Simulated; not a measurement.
Take PbF$_{2}$ in the fluorite structure (space group Fm-3m, No. 225; a = 5.899 Å) as the base. Axes: x, y, z lie along the cube axes.

Level of theory: PBEsol/PAW, no spin-orbit coupling.

Strains are applied to the cell and any free atomic positions relax.

One change was made to it. Results:

```json
[
 {"quantity": "energy relative to the base (free energy F)", "base": "0 meV/atom", "after": "+1.9 meV/atom"},
 {"quantity": "smallest direct gap", "base": "4.46 eV", "after": "4.45 eV"}
]
```

Problem. Which change produced these results?
A. tensor shear ε_xy = +2.00 %
B. tensor shear ε_xy = +1.14 %
C. tensor shear ε_xy = +0.29 %
D. tensor shear ε_xy = +0.57 %
E. tensor shear ε_xy = +0.86 %

Solution. A, tensor shear ε_xy = +2.00 %. For comparison, the energy relative to the base in the other runs: tensor shear ε_xy = +0.57 % gives +0.2 meV/atom; tensor shear ε_xy = +0.29 % gives 0.0 meV/atom; tensor shear ε_xy = +0.86 % gives +0.4 meV/atom; tensor shear ε_xy = +1.14 % gives +0.6 meV/atom.

With Pb present, leaving out spin-orbit coupling can change the band edges. No phonon test of stability was made.
